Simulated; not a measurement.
Start from ZnSiP2 in the chalcopyrite structure (space group I-42d, No. 122).

```xyz
8
Lattice="-2.6765 2.6765 5.2226 2.6765 -2.6765 5.2226 2.6765 2.6765 -5.2226" Properties=species:S:1:pos:R:3 pbc="T T T"
Zn     0.0000     0.0000     0.0000
Zn     0.0000     2.6765     2.6113
Si     0.0000     0.0000     5.2226
Si     2.6765     0.0000     2.6113
P      1.2604     1.3383     6.5282
P      1.3383    -1.2604     3.9169
P      1.4162     1.3383     1.3056
P      1.3383     3.9369    -1.3056
```

Cartesian axes are those of the cell as printed.

Method: DFT with PBEsol, PAW potentials and a 420 eV plane-wave cutoff, without spin-orbit coupling.

For the base:

The valence-band top at Γ is 0.00, -0.12, -0.12 eV and the band gap is 1.16 eV.

Now apply this change: uniaxial strain ε_zz = +0.75 %, all other strain components held at zero; the atoms relax in the strained cell.

Estimate the effect on the valence-band top at Γ, stress and band gap.

The valence-band top at Γ (three highest levels, from the VBM) becomes 0.00, -0.09, -0.09 eV (base: 0.00, -0.12, -0.12 eV); the stress (xx, yy, zz, yz, xz, xy; compression positive) amounts to (-0.50, -0.50, -1.06, 0.00, 0.00, 0.00) GPa; the band gap rises by 0.07 eV to 1.23 eV.

Semilocal Kohn–Sham gaps tend to fall short of experiment. No phonon test of stability was made.
